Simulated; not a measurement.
A periodic model of amorphous B₅₀C₁₀H₂₀: The frame is taken from the quench, at a set temperature of 300 K (mean kinetic temperature of the stretch 403 K), run with the CHGNet potential and a short-range wall. The volume is set by the preparation, not predicted. It is a model cell: composition and starting density were chosen by hand, and all elements were melted together. Levels lie close to the Fermi energy in this frame, and no moments were tried. The stretch lasted under a few ps.

```
B5CH2
1.0
    8.37268     0.00000     0.00000
    0.00000     8.37268     0.00000
    0.00000     0.00000     8.37268
B C H
50 10 20
Cartesian
  5.82424   0.18564   3.99174
  4.69717   3.20833   3.35830
  8.34026   4.04930   5.45076
  5.89147   2.68304   5.55145
  1.36637   6.90422   3.83156
  3.73569   4.67727   5.17090
  3.48938   4.24679   0.14793
  1.88637   2.48622   6.51224
  6.60282   5.61281   6.06623
  8.08604   7.32282   3.50015
  3.65832   5.15034   6.87394
  3.64402   3.91820   2.08453
  8.30977   1.97787   0.12852
  7.11918   4.29051   7.59524
  7.33967   6.28526   1.66205
  1.73540   2.16403   8.31605
  6.41500   4.90430   2.27924
  2.42594   5.54450   4.26354
  3.38713   2.03542   5.64900
  4.21362   5.86506   3.95106
  4.89637   6.42955   0.42103
  6.33973   8.24072   5.70986
  1.80546   7.88367   7.97308
  4.52266   7.47233   4.68896
  1.23795   0.75282   0.48781
  0.48035   6.48430   2.21925
  7.79424   7.93934   1.93991
  4.78979   4.99337   1.20413
  3.03654   7.20878   4.05210
  1.80585   6.61524   5.50183
  0.54948   3.68856   8.02658
  7.70809   5.52445   3.20309
  4.91572   6.01279   5.82850
  2.10652   5.01399   5.95785
  6.45523   5.41753   0.42766
  4.57175   3.55035   7.44617
  4.10824   6.59998   7.36748
  1.79045   8.26261   6.36908
  5.83725   3.81782   0.19523
  4.66719   7.88677   6.28899
  3.32636   2.34054   7.43591
  2.99116   0.83981   0.21465
  5.88048   1.91652   3.76863
  1.23219   5.14855   3.11396
  0.29664   7.24696   5.30311
  3.27362   0.19526   5.50028
  5.47699   0.84892   7.05727
  3.31418   8.05041   7.22156
  1.97203   3.77815   0.77431
  0.07330   0.98922   1.60102
  6.92011   3.96687   6.07204
  7.29449   6.95013   6.04887
  1.90933   1.27485   5.48365
  3.97732   3.14700   4.76315
  0.08569   4.35728   3.86323
  1.17434   3.92011   6.49560
  2.06183   3.91210   2.37089
  4.75921   2.18512   6.70883
  6.68063   1.30505   4.92410
  4.85131   4.88689   2.87082
  1.55416   6.72886   8.26218
  4.02138   2.69547   2.33442
  6.10477   6.56822   8.11358
  5.95618   0.60227   8.12016
  6.69270   3.70742   2.12804
  3.78154   0.67675   1.18350
  5.79236   7.97002   2.90128
  8.32252   3.33293   3.42745
  7.46709   1.92859   1.15650
  5.85923   2.74687   0.74490
  7.68038   1.34387   4.65908
  0.35106   1.77439   2.46323
  2.83230   7.93824   3.04736
  4.91660   7.29719   1.28877
  1.57044   1.43610   4.47716
  1.62754   2.99744   2.84748
  7.65897   6.98160   7.09731
  6.67844   8.04194   1.38518
  7.70491   1.48312   7.58151
  6.53452   2.14660   2.84705
```

Method: PBE-D3(BJ), scalar-relativistic without spin-orbit coupling (plane waves to 420 eV, PAW). Sampling: one k-point at (1/4, 1/4, 1/4); Fermi-Dirac width 0.05 eV; no spin polarisation. One k-point is coarse where levels lie close to the Fermi energy, as here: forces can move by some tenths of an eV/Å on a denser mesh.

Task: What static pressure (without the ions' kinetic part) does the frame have on this sampling and cutoff?

Result: 1.08 GPa

Task: Give the DFT forces beside those of the CHGNet potential, and the mean absolute difference of the components.

Result: 
```json
[
 {"atom": "B1", "Fx": "-0.60", "Fy": "-0.38", "Fz": "-0.33", "Fx CHGNet": "-0.88", "Fy CHGNet": "-0.79", "Fz CHGNet": "-0.23"},
 {"atom": "B2", "Fx": "-1.05", "Fy": "0.07", "Fz": "1.97", "Fx CHGNet": "-0.69", "Fy CHGNet": "0.11", "Fz CHGNet": "0.53"},
 {"atom": "B3", "Fx": "0.50", "Fy": "0.68", "Fz": "-0.70", "Fx CHGNet": "-0.04", "Fy CHGNet": "0.33", "Fz CHGNet": "-0.51"},
 {"atom": "B4", "Fx": "0.71", "Fy": "1.75", "Fz": "0.99", "Fx CHGNet": "0.21", "Fy CHGNet": "0.60", "Fz CHGNet": "0.15"},
 {"atom": "B5", "Fx": "-1.81", "Fy": "-1.24", "Fz": "-0.13", "Fx CHGNet": "-0.45", "Fy CHGNet": "-0.38", "Fz CHGNet": "-0.08"},
 {"atom": "B6", "Fx": "-0.56", "Fy": "-1.38", "Fz": "1.54", "Fx CHGNet": "-0.60", "Fy CHGNet": "-0.07", "Fz CHGNet": "0.64"},
 {"atom": "B7", "Fx": "0.50", "Fy": "-0.24", "Fz": "-1.21", "Fx CHGNet": "0.44", "Fy CHGNet": "-0.43", "Fz CHGNet": "-0.42"},
 {"atom": "B8", "Fx": "-0.58", "Fy": "1.16", "Fz": "0.00", "Fx CHGNet": "0.02", "Fy CHGNet": "0.39", "Fz CHGNet": "0.27"},
 {"atom": "B9", "Fx": "-1.78", "Fy": "-2.23", "Fz": "-0.97", "Fx CHGNet": "-1.14", "Fy CHGNet": "-1.36", "Fz CHGNet": "-0.41"},
 {"atom": "B10", "Fx": "0.37", "Fy": "0.90", "Fz": "1.53", "Fx CHGNet": "-0.06", "Fy CHGNet": "-0.66", "Fz CHGNet": "0.74"},
 {"atom": "B11", "Fx": "0.12", "Fy": "-1.95", "Fz": "-1.05", "Fx CHGNet": "-0.15", "Fy CHGNet": "-1.43", "Fz CHGNet": "-0.38"},
 {"atom": "B12", "Fx": "-0.94", "Fy": "0.76", "Fz": "0.44", "Fx CHGNet": "0.25", "Fy CHGNet": "0.47", "Fz CHGNet": "0.37"},
 {"atom": "B13", "Fx": "0.28", "Fy": "-0.35", "Fz": "-1.60", "Fx CHGNet": "0.24", "Fy CHGNet": "-0.63", "Fz CHGNet": "-0.82"},
 {"atom": "B14", "Fx": "0.73", "Fy": "-0.90", "Fz": "0.70", "Fx CHGNet": "0.95", "Fy CHGNet": "0.11", "Fz CHGNet": "0.16"},
 {"atom": "B15", "Fx": "-0.57", "Fy": "-1.37", "Fz": "-1.16", "Fx CHGNet": "0.44", "Fy CHGNet": "-0.48", "Fz CHGNet": "0.05"},
 {"atom": "B16", "Fx": "0.84", "Fy": "1.74", "Fz": "-1.14", "Fx CHGNet": "0.42", "Fy CHGNet": "1.69", "Fz CHGNet": "-0.43"},
 {"atom": "B17", "Fx": "-0.90", "Fy": "-1.41", "Fz": "-0.29", "Fx CHGNet": "-0.46", "Fy CHGNet": "-0.93", "Fz CHGNet": "-0.12"},
 {"atom": "B18", "Fx": "1.16", "Fy": "-0.17", "Fz": "0.81", "Fx CHGNet": "0.31", "Fy CHGNet": "0.03", "Fz CHGNet": "0.29"},
 {"atom": "B19", "Fx": "0.71", "Fy": "1.12", "Fz": "-0.45", "Fx CHGNet": "0.59", "Fy CHGNet": "-0.12", "Fz CHGNet": "0.05"},
 {"atom": "B20", "Fx": "-0.09", "Fy": "0.25", "Fz": "1.43", "Fx CHGNet": "-0.30", "Fy CHGNet": "-0.20", "Fz CHGNet": "1.14"},
 {"atom": "B21", "Fx": "-0.16", "Fy": "1.09", "Fz": "0.77", "Fx CHGNet": "0.55", "Fy CHGNet": "1.44", "Fz CHGNet": "0.43"},
 {"atom": "B22", "Fx": "-0.12", "Fy": "-0.34", "Fz": "-0.24", "Fx CHGNet": "-0.43", "Fy CHGNet": "0.03", "Fz CHGNet": "0.23"},
 {"atom": "B23", "Fx": "0.65", "Fy": "-1.11", "Fz": "0.65", "Fx CHGNet": "-0.21", "Fy CHGNet": "-0.71", "Fz CHGNet": "0.75"},
 {"atom": "B24", "Fx": "2.21", "Fy": "0.97", "Fz": "0.05", "Fx CHGNet": "1.54", "Fy CHGNet": "0.86", "Fz CHGNet": "-0.27"},
 {"atom": "B25", "Fx": "-0.58", "Fy": "0.23", "Fz": "0.50", "Fx CHGNet": "-0.03", "Fy CHGNet": "-0.40", "Fz CHGNet": "0.31"},
 {"atom": "B26", "Fx": "0.29", "Fy": "0.45", "Fz": "1.25", "Fx CHGNet": "0.40", "Fy CHGNet": "0.20", "Fz CHGNet": "0.00"},
 {"atom": "B27", "Fx": "-0.84", "Fy": "-0.97", "Fz": "0.49", "Fx CHGNet": "-0.73", "Fy CHGNet": "-1.13", "Fz CHGNet": "0.12"},
 {"atom": "B28", "Fx": "0.88", "Fy": "-0.10", "Fz": "0.18", "Fx CHGNet": "-0.45", "Fy CHGNet": "-0.46", "Fz CHGNet": "0.17"},
 {"atom": "B29", "Fx": "-0.39", "Fy": "0.93", "Fz": "-0.65", "Fx CHGNet": "-0.84", "Fy CHGNet": "1.20", "Fz CHGNet": "-1.32"},
 {"atom": "B30", "Fx": "-0.74", "Fy": "1.70", "Fz": "-0.42", "Fx CHGNet": "-0.30", "Fy CHGNet": "0.42", "Fz CHGNet": "-0.38"},
 {"atom": "B31", "Fx": "1.28", "Fy": "-0.27", "Fz": "-0.69", "Fx CHGNet": "0.43", "Fy CHGNet": "-0.26", "Fz CHGNet": "-0.28"},
 {"atom": "B32", "Fx": "0.74", "Fy": "0.52", "Fz": "-0.16", "Fx CHGNet": "-0.37", "Fy CHGNet": "0.78", "Fz CHGNet": "0.13"},
 {"atom": "B33", "Fx": "-0.83", "Fy": "-1.05", "Fz": "-0.49", "Fx CHGNet": "0.00", "Fy CHGNet": "-0.52", "Fz CHGNet": "-0.19"},
 {"atom": "B34", "Fx": "2.08", "Fy": "0.92", "Fz": "0.17", "Fx CHGNet": "1.19", "Fy CHGNet": "0.73", "Fz CHGNet": "0.07"},
 {"atom": "B35", "Fx": "-0.48", "Fy": "0.43", "Fz": "0.41", "Fx CHGNet": "0.06", "Fy CHGNet": "0.61", "Fz CHGNet": "0.50"},
 {"atom": "B36", "Fx": "0.09", "Fy": "0.61", "Fz": "0.51", "Fx CHGNet": "-0.12", "Fy CHGNet": "0.51", "Fz CHGNet": "0.35"},
 {"atom": "B37", "Fx": "0.50", "Fy": "0.24", "Fz": "0.45", "Fx CHGNet": "0.52", "Fy CHGNet": "0.87", "Fz CHGNet": "0.07"},
 {"atom": "B38", "Fx": "-1.23", "Fy": "-1.10", "Fz": "-2.54", "Fx CHGNet": "-0.94", "Fy CHGNet": "-1.14", "Fz CHGNet": "-1.96"},
 {"atom": "B39", "Fx": "-1.83", "Fy": "-0.95", "Fz": "0.92", "Fx CHGNet": "-0.72", "Fy CHGNet": "-0.76", "Fz CHGNet": "0.04"},
 {"atom": "B40", "Fx": "-0.36", "Fy": "-0.01", "Fz": "0.54", "Fx CHGNet": "0.40", "Fy CHGNet": "-0.60", "Fz CHGNet": "0.46"},
 {"atom": "B41", "Fx": "-0.41", "Fy": "-0.24", "Fz": "1.27", "Fx CHGNet": "-0.36", "Fy CHGNet": "0.30", "Fz CHGNet": "0.88"},
 {"atom": "B42", "Fx": "0.45", "Fy": "-0.52", "Fz": "0.84", "Fx CHGNet": "0.43", "Fy CHGNet": "-0.13", "Fz CHGNet": "0.67"},
 {"atom": "B43", "Fx": "-1.70", "Fy": "0.46", "Fz": "-1.09", "Fx CHGNet": "-1.93", "Fy CHGNet": "0.91", "Fz CHGNet": "-0.25"},
 {"atom": "B44", "Fx": "1.15", "Fy": "-1.45", "Fz": "-1.32", "Fx CHGNet": "0.56", "Fy CHGNet": "-0.76", "Fz CHGNet": "-0.20"},
 {"atom": "B45", "Fx": "0.21", "Fy": "0.12", "Fz": "-1.96", "Fx CHGNet": "-0.14", "Fy CHGNet": "0.54", "Fz CHGNet": "-1.07"},
 {"atom": "B46", "Fx": "-0.41", "Fy": "-0.90", "Fz": "-0.70", "Fx CHGNet": "-0.07", "Fy CHGNet": "-0.06", "Fz CHGNet": "-0.15"},
 {"atom": "B47", "Fx": "-0.20", "Fy": "-0.65", "Fz": "0.92", "Fx CHGNet": "0.28", "Fy CHGNet": "-0.62", "Fz CHGNet": "0.15"},
 {"atom": "B48", "Fx": "-0.50", "Fy": "1.80", "Fz": "0.64", "Fx CHGNet": "-0.61", "Fy CHGNet": "0.28", "Fz CHGNet": "0.48"},
 {"atom": "B49", "Fx": "-0.20", "Fy": "0.66", "Fz": "0.95", "Fx CHGNet": "-0.28", "Fy CHGNet": "-0.18", "Fz CHGNet": "0.24"},
 {"atom": "B50", "Fx": "-1.00", "Fy": "1.95", "Fz": "0.89", "Fx CHGNet": "0.13", "Fy CHGNet": "1.33", "Fz CHGNet": "0.18"},
 {"atom": "C51", "Fx": "-0.58", "Fy": "0.24", "Fz": "-1.25", "Fx CHGNet": "-0.64", "Fy CHGNet": "0.07", "Fz CHGNet": "-0.52"},
 {"atom": "C52", "Fx": "1.79", "Fy": "2.53", "Fz": "0.23", "Fx CHGNet": "1.48", "Fy CHGNet": "0.58", "Fz CHGNet": "0.42"},
 {"atom": "C53", "Fx": "0.48", "Fy": "-1.06", "Fz": "0.99", "Fx CHGNet": "0.00", "Fy CHGNet": "0.04", "Fz CHGNet": "0.75"},
 {"atom": "C54", "Fx": "-0.01", "Fy": "1.10", "Fz": "-2.10", "Fx CHGNet": "1.29", "Fy CHGNet": "0.58", "Fz CHGNet": "-0.81"},
 {"atom": "C55", "Fx": "-0.88", "Fy": "-1.26", "Fz": "2.57", "Fx CHGNet": "-0.25", "Fy CHGNet": "-1.41", "Fz CHGNet": "0.89"},
 {"atom": "C56", "Fx": "-1.29", "Fy": "-0.98", "Fz": "-1.07", "Fx CHGNet": "-1.06", "Fy CHGNet": "-0.75", "Fz CHGNet": "-0.24"},
 {"atom": "C57", "Fx": "-0.31", "Fy": "-0.02", "Fz": "-0.96", "Fx CHGNet": "-0.76", "Fy CHGNet": "0.56", "Fz CHGNet": "-0.62"},
 {"atom": "C58", "Fx": "1.18", "Fy": "0.08", "Fz": "-1.33", "Fx CHGNet": "0.38", "Fy CHGNet": "-0.29", "Fz CHGNet": "-0.30"},
 {"atom": "C59", "Fx": "-1.80", "Fy": "-1.53", "Fz": "1.60", "Fx CHGNet": "-1.37", "Fy CHGNet": "-0.59", "Fz CHGNet": "1.15"},
 {"atom": "C60", "Fx": "0.41", "Fy": "-1.16", "Fz": "-0.98", "Fx CHGNet": "0.27", "Fy CHGNet": "-0.60", "Fz CHGNet": "-0.65"},
 {"atom": "H61", "Fx": "-0.02", "Fy": "0.26", "Fz": "0.44", "Fx CHGNet": "0.14", "Fy CHGNet": "0.55", "Fz CHGNet": "0.13"},
 {"atom": "H62", "Fx": "0.22", "Fy": "-0.50", "Fz": "-0.50", "Fx CHGNet": "0.23", "Fy CHGNet": "-0.83", "Fz CHGNet": "-0.42"},
 {"atom": "H63", "Fx": "-0.57", "Fy": "-0.77", "Fz": "0.70", "Fx CHGNet": "-0.50", "Fy CHGNet": "-0.34", "Fz CHGNet": "0.59"},
 {"atom": "H64", "Fx": "0.13", "Fy": "0.19", "Fz": "-0.11", "Fx CHGNet": "-0.16", "Fy CHGNet": "0.04", "Fz CHGNet": "-0.26"},
 {"atom": "H65", "Fx": "0.72", "Fy": "1.24", "Fz": "0.21", "Fx CHGNet": "0.20", "Fy CHGNet": "0.84", "Fz CHGNet": "0.44"},
 {"atom": "H66", "Fx": "-0.86", "Fy": "0.53", "Fz": "-0.66", "Fx CHGNet": "-1.01", "Fy CHGNet": "0.35", "Fz CHGNet": "-0.88"},
 {"atom": "H67", "Fx": "0.38", "Fy": "0.67", "Fz": "0.44", "Fx CHGNet": "0.41", "Fy CHGNet": "0.76", "Fz CHGNet": "1.26"},
 {"atom": "H68", "Fx": "-0.48", "Fy": "0.74", "Fz": "-0.03", "Fx CHGNet": "-0.24", "Fy CHGNet": "0.89", "Fz CHGNet": "0.25"},
 {"atom": "H69", "Fx": "0.83", "Fy": "-0.44", "Fz": "-0.23", "Fx CHGNet": "0.60", "Fy CHGNet": "-0.09", "Fz CHGNet": "-0.34"},
 {"atom": "H70", "Fx": "0.29", "Fy": "0.06", "Fz": "0.20", "Fx CHGNet": "0.03", "Fy CHGNet": "0.34", "Fz CHGNet": "0.02"},
 {"atom": "H71", "Fx": "2.37", "Fy": "0.13", "Fz": "-0.05", "Fx CHGNet": "2.33", "Fy CHGNet": "0.13", "Fz CHGNet": "-0.20"},
 {"atom": "H72", "Fx": "0.54", "Fy": "-0.33", "Fz": "0.72", "Fx CHGNet": "0.22", "Fy CHGNet": "-0.39", "Fz CHGNet": "0.47"},
 {"atom": "H73", "Fx": "-0.42", "Fy": "-0.66", "Fz": "0.50", "Fx CHGNet": "-0.03", "Fy CHGNet": "-0.29", "Fz CHGNet": "0.24"},
 {"atom": "H74", "Fx": "-0.08", "Fy": "0.08", "Fz": "-0.41", "Fx CHGNet": "-0.25", "Fy CHGNet": "-0.68", "Fz CHGNet": "-0.81"},
 {"atom": "H75", "Fx": "-0.48", "Fy": "-0.20", "Fz": "-0.51", "Fx CHGNet": "-0.63", "Fy CHGNet": "-0.31", "Fz CHGNet": "-0.56"},
 {"atom": "H76", "Fx": "1.04", "Fy": "0.47", "Fz": "-0.17", "Fx CHGNet": "0.98", "Fy CHGNet": "0.55", "Fz CHGNet": "-0.37"},
 {"atom": "H77", "Fx": "-0.04", "Fy": "0.42", "Fz": "0.07", "Fx CHGNet": "-0.15", "Fy CHGNet": "0.20", "Fz CHGNet": "-0.15"},
 {"atom": "H78", "Fx": "0.56", "Fy": "-0.94", "Fz": "-0.07", "Fx CHGNet": "0.72", "Fy CHGNet": "-0.10", "Fz CHGNet": "0.08"},
 {"atom": "H79", "Fx": "0.18", "Fy": "0.23", "Fz": "0.02", "Fx CHGNet": "0.21", "Fy CHGNet": "0.30", "Fz CHGNet": "0.08"},
 {"atom": "H80", "Fx": "1.13", "Fy": "0.60", "Fz": "-0.74", "Fx CHGNet": "0.51", "Fy CHGNet": "0.35", "Fz CHGNet": "-0.80"}
]
```
(forces in eV/Å)
Mean absolute difference 0.451 eV/Å against an r.m.s. DFT component of 0.94 eV/Å.
